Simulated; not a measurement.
We look at the formation energy of TiN (rock salt, Fm-3m) from the elements. Reaction: Ti (hcp) + 1/2 N2 (gas) → TiN (rock salt). The sign is products less reactants. The value is per atom of the solid.

TiN (rock salt, Fm-3m), 2 atoms in the cell; metallic (partly filled levels) with PBE; spin state with PBE: run without spin. Conventional cell: a = 4.2468 Å, b = 4.2468 Å, c = 4.2468 Å, α = 90.00°, β = 90.00°, γ = 90.00°.

Method: PAW, neutral cells at 0 K with nuclei at rest, on structures from PBE. The program runs with its PAW set soft_1. Other levels take these structures. The lattices are those relaxed with PBE, so at other levels the solids can be strained, which adds to the spread. A dispersion term (D3(BJ), or D4 for r2SCAN) was computed beside these levels and is taken off wherever the name lacks it.

Measured enthalpy at 298 K, from tabulated formation enthalpies: -1.75 eV/atom (as tabulated in arXiv:2310.18187, where sources disagree). It holds thermal and zero-point parts that the computed values lack, which would shift all levels alike, taken here as about 0.04 eV/atom at most.

Question: Which of the levels (PBE, LDA, PBEsol, RPBE, r2SCAN) reproduces the measured value best, and by how much do the others miss?

Answer: 
| Functional | computed (eV/atom) | computed less measured |
|---|---|---|
| PBE | -1.71 | 0.04 |
| PBEsol | -1.92 | -0.17 |
| r2SCAN | -1.95 | -0.20 |
| RPBE | -1.52 | 0.23 |
| LDA | -2.15 | -0.40 |

PBE comes closest here; LDA misses by 0.40 eV/atom.
